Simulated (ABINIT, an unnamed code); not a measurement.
An unnamed-code input for a self-consistent single point of TiGa5Co (P4/mmm, 7 atoms in the cell) (DFT, LDA (PW92), plane waves, PAW files made with PBE):

Unnamed-code input:
```yaml
# TiGa5Co
crystal:
  lattice:
    - [4.02856000, 0.00000000, 0.00000000]
    - [0.00000000, 4.02856000, 0.00000000]
    - [0.00000000, 0.00000000, 6.44181000]
  atoms:
    - { symbol: Ti, position: [0.00000000, 0.00000000, 0.00000000] }
    - { symbol: Ga, position: [0.00000000, 0.50000000, 0.29802000] }
    - { symbol: Ga, position: [0.00000000, 0.50000000, 0.70198000] }
    - { symbol: Ga, position: [0.50000000, 0.00000000, 0.29802000] }
    - { symbol: Ga, position: [0.50000000, 0.00000000, 0.70198000] }
    - { symbol: Ga, position: [0.50000000, 0.50000000, 0.00000000] }
    - { symbol: Co, position: [0.00000000, 0.00000000, 0.50000000] }
kpoints:
  mp_grid:
    grid: [5, 5, 3]
hamiltonian:
  xc: lda
  pseudopotentials:
    paw: { folder: ./paw }
    kind: paw
scf:
  occupations:
    method: gaussian
    width: 0.1
output:
  forces: true
  eigenvalues: true
  stress: true
```

Problem. Write the same calculation as an input for ABINIT.

Solution. This is the input that was run; spellings and numerical settings could be chosen otherwise.

```
# TiGa5Co, JTH v2.0 LDA PAW
pp_dirpath "./"
pseudos "Ti.LDA_PW-JTH.xml, Ga.LDA_PW-JTH.xml, Co.LDA_PW-JTH.xml"
acell 3*1.0 Angstrom
rprim
         4.0285600000    0.0000000000    0.0000000000
         0.0000000000    4.0285600000    0.0000000000
         0.0000000000    0.0000000000    6.4418100000
natom 7
ntypat 3
znucl 22 31 27
typat 1 2 2 2 2 2 3
xcart
         0.0000000000    0.0000000000    0.0000000000
         0.0000000000    2.0142800000    1.9197882162
         0.0000000000    2.0142800000    4.5220217838
         2.0142800000    0.0000000000    1.9197882162
         2.0142800000    0.0000000000    4.5220217838
         2.0142800000    2.0142800000    0.0000000000
         0.0000000000    0.0000000000    3.2209050000
      Angstrom
ecut 30
pawecutdg 60
pawxcdev 0
occopt 7
tsmear 0.00367493
nband 59
kptopt 1
ngkpt 5 5 3
nshiftk 1
shiftk 0 0 0
nstep 100
toldfe 1.0e-09
prtwf 0
prtden 0
enunit 1
```

Basis, cutoffs, solver keys and any potentials are the target program's own. This input uses DFT, LDA (PW92), plane waves, PAW (JTH v2.0 LDA PAW). LDA parametrisations can differ slightly between programs.

The starting cell comes from a database of computed structures (which also holds hypothetical and non-ambient phases and stackings), without a prior relaxation at this level.
